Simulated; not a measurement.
A junction of AlP and AlAs (zinc blende or diamond type) with the (001) plane, the lattice of AlP, plain interfaces has a valence offset of +0.60 eV and a conduction offset of +0.09 eV (AlAs less AlP; cell of 6/6 layers).

Plane-wave PAW runs of the program at 420 eV without spin–orbit coupling: superlattices relaxed at PBE give the line-up of the potential, and HSE06 the edges of the strained bulks, on coarser meshes and at the points of PBE's edges. Conduction edges are the lowest valleys, and lattices are PBE's, which mostly lie over measured ones. Materials are held in the type named, stable or not, and perovskites are cubic and untilted by symmetry.

The pair is picked from cases where an offset moves by 0.05 eV or more; larger jumps than 0.2 eV per 1 % of strain, or 0.6 eV, are left out as doubtful line-ups.

**Question.** How do they change on going to the lattice of GaAs, all else kept?

**Answer.** The valence offset moves by -0.43 eV to +0.17 eV, and the conduction offset moves by +0.31 eV to +0.40 eV.
